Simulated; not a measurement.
Migration barriers of interstitials in oxides: PBE bands (plane waves to 420 eV, PAW, climbing-image NEB) beside the CHGNet universal potential on its own band (it has no charge state). Forward barriers of single hops from the lowest site run, static nuclei, no finite-size correction. The rows are a random draw from the bands that converged and passed our checks of state and shape. Saddle orders were checked for a part of the study's bands only and are not shown. Charge states are imposed.

```tsv
Defect	Route	Hop (Å), direction in the unit cell	End over start, densest mesh run (eV)	Cell and PBE mesh	CHGNet k-points	PBE (eV)
interstitial Na in beta Ga2O3, charge +1	Na moves farthest	1.78 along (-0.05, -0.50, -0.13)	0.00	160 sites, Γ	none	0.29
interstitial Mg in rock-salt MgO, charge +2	Mg moves farthest	2.12 along (0.50, 0.00, 0.00)	0.00	64 sites, Γ	none	1.16
interstitial Al in anatase TiO2, charge +3	Al moves farthest	1.24 along (0.25, 0.00, -0.08)	0.86	108 sites, Γ	none	1.07
interstitial Cu in bixbyite In2O3, charge +1	Cu moves farthest	1.89 along (0.13, 0.00, 0.13)	0.00	80 sites, one k-point at (0.250, 0.250, 0.250)	none	0.27
interstitial Ag in tetragonal SrTiO3, charge +1	Ag moves farthest	2.46 along (0.19, -0.21, 0.24)	0.53	80 sites, one k-point at (0.250, 0.250, 0.250)	none	1.27
interstitial Be in beta Ga2O3, charge +2	Be moves farthest	1.94 along (0.01, 0.50, -0.19)	0.00	120 sites, Γ	none	0.75
interstitial O in alpha Ga2O3, charge -2	O moves farthest	1.17 along (0.24, 0.02, -0.02)	0.00	120 sites, Γ	none	0.56
interstitial Li in alpha cristobalite, charge +1	Li moves farthest	3.36 along (-0.50, -0.19, -0.28)	0.00	96 sites, Γ	none	0.21
```

### Question
What does CHGNet give for each row, and how does it differ from PBE over these rows?

### Answer
In the order of the rows: 0.23, 1.00, 0.78, 0.20, 1.15, 0.53, 0.41, 0.18 eV. Against PBE it lies higher in 0 of 8 rows and lower in 5 (differences over 0.07 eV). The mean difference is -0.14 eV (median -0.14) and the mean size 0.14 eV; the largest, -0.29 eV, is in row 3.
